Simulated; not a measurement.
## Ba: tensor shear ε_xy = +0.29 %

The parent structure is Ba in the bcc (W type) structure (space group Im-3m, No. 229; a = 5.0241 Å; relaxed with 0.1 eV smearing). Axes: x, y, z lie along the cube axes.

Perturbation: a pure shear with ε_xy = ε_yx = 0.0029, atoms relaxed at fixed cell.

The values are results of Kohn–Sham DFT with the PBE functional, run with PAW and 420 eV plane waves, no spin-orbit coupling, not measurements. k-mesh 19×19×19 (Γ-centred); smearing 0.1 eV (Fermi–Dirac).

```json
[
 {"quantity": "volume per atom", "base": "63.41 Å³", "changed": "63.41 Å³", "shift": "0.00 Å³"},
 {"quantity": "space group", "base": "Im-3m (No. 229)", "changed": "Fmmm (No. 69)", "shift": "–"},
 {"quantity": "energy relative to the base (free energy F)", "base": "0 meV/atom", "changed": "+0.1 meV/atom", "shift": "+0.1 meV/atom"},
 {"quantity": "pressure (mean of the normal stresses, compression positive)", "base": "0.0 GPa", "changed": "0.0 GPa", "shift": "0.0 GPa"},
 {"quantity": "band gap", "base": "zero", "changed": "zero", "shift": "–"},
 {"quantity": "stress (xx, yy, zz, yz, xz, xy; compression positive)", "base": "–", "changed": "(0.0, 0.0, 0.0, 0.0, 0.0, -0.1) GPa", "shift": "–"}
]
```

The cells carry an imposed strain or load. Stability against distortions was not tested.
